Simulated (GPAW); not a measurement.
```yaml
crystal:
  lattice:
    - [-1.43070, 1.43070, 1.43070]
    - [1.43070, -1.43070, 1.43070]
    - [1.43070, 1.43070, -1.43070]
  atoms:
    - { symbol: Fe, position: [0.00000, 0.00000, 0.00000], spin: 2.5 }
```
(The spins are starting values, not results.)

Method: PBE, GPAW PAW datasets PBE (gpaw-data 1.0.1) (plane waves; GPAW).

The set-up and first iterations of a GPAW log for Fe (Im-3m, 1 atom in the cell):

```
Input parameters:
  kpts: {gamma: True,
         size: (8, 8, 8)}
  maxiter: 120
  mode: {ecut: 800.0,
         name: pw}
  nbands: 5
  occupations: {name: methfessel-paxton,
                order: 0,
                width: 0.1}
  spinpol: True
  symmetry: {symmorphic: False,
             tolerance: 0.0005}
  xc: PBE

species:
  Fe:
    name: Iron
    Z: 26.0
    valence: 8
    core: 18
    charge: 0.0
    file: Fe.PBE.gz

    # Using partial waves for Fe as LCAO basis

Reference energy: -34619.454600  # eV

Spin-polarized calculation.
Initial magnetic moment: 2.500000

Convergence criteria:
 Maximum [total energy] change in last 3 cyles: 0.0005 eV / valence electron
 Maximum integral of absolute [dens]ity change: 0.0001 electrons / valence electron
 Maximum integral of absolute [eigenst]ate change: 4e-08 eV^2 / valence electron
 Maximum number of scf [iter]ations: 120

Symmetries present (total): 48
Symmetries with fractional translations: 0
   [... lines left out ...]
  Cutoff energy: 800.000 eV
  Number of coefficients (min, max): 586, 622
  Pulay-stress correction: 0.000000 eV/Ang^3 (de/decut=0.000000)

Occupation numbers: Methfessel-Paxton:
  width: 0.1000  # eV
  order: 0

Eigensolver

Densities:
  Coarse grid: 18*18*18 grid
  Fine grid: 36*36*36 grid
  Total Charge: 0.000000

Density mixing:
  Method: difference
  Backend: pulay
  Linear mixing parameter: 0.05
  old densities: 5
  Damping of long wavelength oscillations: 50

Hamiltonian:
  XC and Coulomb potentials evaluated on a 36*36*36 grid
  External potential:
    NoExternalPotential

XC parameters: PBE with 2 nearest neighbor stencil

Number of atoms: 1
Number of atomic orbitals: 9
Number of bands in calculation: 5
Number of valence electrons: 8
Bands to converge: occupied

Density initialized from atomic densities
  5 bands from LCAO basis set

Atomic positions and initial magnetic moments

Positions:
   0 Fe     0.000000    0.000000    0.000000    ( 0.0000,  0.0000,  2.5000)

Unit cell:
           periodic     x           y           z      points  spacing
  1. axis:    yes   -1.430695    1.430695    1.430695    18     0.1124
  2. axis:    yes    1.430695   -1.430695    1.430695    18     0.1124
  3. axis:    yes    1.430695    1.430695   -1.430695    18     0.1124

  Lengths:   2.478036   2.478036   2.478036
  Angles:  109.471221 109.471221 109.471221

Effective grid spacing dv^(1/3) = 0.1262
     iter     time        total  log10-change:  magmom
                         energy   eigst   dens
iter:   1 --:--:--    -8.764499                   +2.5044
iter:   2 --:--:--    -8.850729   -0.69  -1.51    +2.1404
iter:   3 --:--:--    -9.049511   -0.65  -1.47    +1.9372
iter:   4 --:--:--    -9.969966   +0.62  -1.25    +1.8923
iter:   5 --:--:--   -10.032471   -0.29  -1.09    +1.9041
```

Problem. Will this run converge, and how will it end?

Solution. The run converged in 61 iterations. Convergence of the loop says nothing yet on basis, mesh or lower states. Here the result is not usable: five bands per spin are too few for ferromagnetic iron, whose majority spin needs more than five bands at some k-points. The energy, moment and pressure below are artefacts of the missing bands. It ends on: free energy E − TS (from the program's reference atoms) -8.8711 eV; Fermi level (on the code's own zero) 10.10 eV; pressure -6.50 GPa; size of the cell's spin moment 1.97 μB; site moments (μB, in the program's spheres or projections) Fe 2.03. The log goes on:

```
   [... 9 lines left out ...]
iter:  15 --:--:--    -8.959242   -0.89  -2.33    +1.9522
iter:  16 --:--:--    -8.867418   -1.07  -1.66    +1.9667
   [... lines left out ...]
iter:  50 --:--:--    -8.869686c  -4.49  -3.84    +1.9667
iter:  51 --:--:--    -8.869679c  -4.83  -3.89    +1.9667
iter:  52 --:--:--    -8.869679c  -6.00  -3.72    +1.9667
iter:  53 --:--:--    -8.869677c  -5.19  -3.67    +1.9665
iter:  54 --:--:--    -8.869676c  -6.25  -4.48c   +1.9665
iter:  55 --:--:--    -8.869677c  -6.21  -4.59c   +1.9665
iter:  56 --:--:--    -8.869676c  -7.01  -4.83c   +1.9665
iter:  57 --:--:--    -8.869676c  -5.23  -4.88c   +1.9665
iter:  58 --:--:--    -8.869676c  -5.64  -3.76    +1.9665
iter:  59 --:--:--    -8.869677c  -5.98  -4.36c   +1.9665
iter:  60 --:--:--    -8.869676c  -7.21  -5.08c   +1.9665
iter:  61 --:--:--    -8.869676c  -7.68c -4.91c   +1.9665
Converged after 61 iterations.

Dipole moment: (0.000000, 0.000000, 0.000000) |e|*Ang

Total magnetic moment: (0.000000, 0.000000, 1.966544)
Local magnetic moments:
   0 Fe ( 0.000000,  0.000000,  2.029088)

Energy contributions relative to reference atoms: (reference = -34619.454600)

Kinetic:         +5.019545
Potential:       -4.253743
External:        +0.000000
XC:              -9.730532
Entropy (-ST):   -0.002944
Local:           +0.096525
SIC:             +0.000000
--------------------------
Free energy:     -8.871148
Extrapolated:    -8.869676

Spin contamination: 0.073843 electrons
Showing only first 2 kpts
                      Up                     Down
 Kpt  Band  Eigenvalues  Occupancy  Eigenvalues  Occupancy
  0     2      7.50811    1.00000      9.28816    1.00000
  0     3      7.50811    1.00000      9.28816    1.00000
  0     4      8.71603    1.00000     11.17758    0.00000

  1     2      7.47923    1.00000      9.23384    1.00000
  1     3      7.83449    1.00000      9.64439    1.00000
  1     4      8.58137    1.00000     10.99310    0.00000

Fermi level: 10.10119

No gap
No difference between direct/indirect transitions
Energy (eV): -8.869676

Forces in eV/Ang:
  0 Fe   -0.00000    0.00000    0.00000

Stress tensor:
     0.040554    -0.000000    -0.000000
    -0.000000     0.040554     0.000000
    -0.000000     0.000000     0.040554
Stress (GPa, Voigt): [ 6.4975  6.4975  6.4975  0.     -0.     -0.    ]
```

For comparison: a first run was changed to give this one (nbands: -5 → 5, where -5 asks for five empty bands and gave 10 bands in all), and from it to this one the free energy rises by 168 meV/atom, the pressure goes from -1.35 to -6.50 GPa and the size of the net moment goes from 2.35 to 1.97 μB/atom.

The starting cell has typed, rounded lattice constants, without a prior relaxation at this level. Its lattice was rescaled by up to half a per cent. With one magnetic atom in the cell only a parallel order is possible. The pressure of about -6 GPa comes mostly from the missing bands and is no measure of how far the cell is from its equilibrium volume.

The run was DFT PBE, plane waves, GPAW PAW datasets PBE (gpaw-data 1.0.1). Main settings of its input:

| setting | value |
|---|---|
| spinpol | true |
| mode | pw |
| ecut | 800 eV |
| xc | PBE |
| kpts | 8 8 8 |
| mesh shift (steps) | 0 0 0 |
| occupations.name | methfessel-paxton |
| occupations.width | 0.1 eV |
| occupations.order | 0 |
| nbands | 5 |
| symmetry.symmorphic | false |
| symmetry.tolerance | 0.0005 |
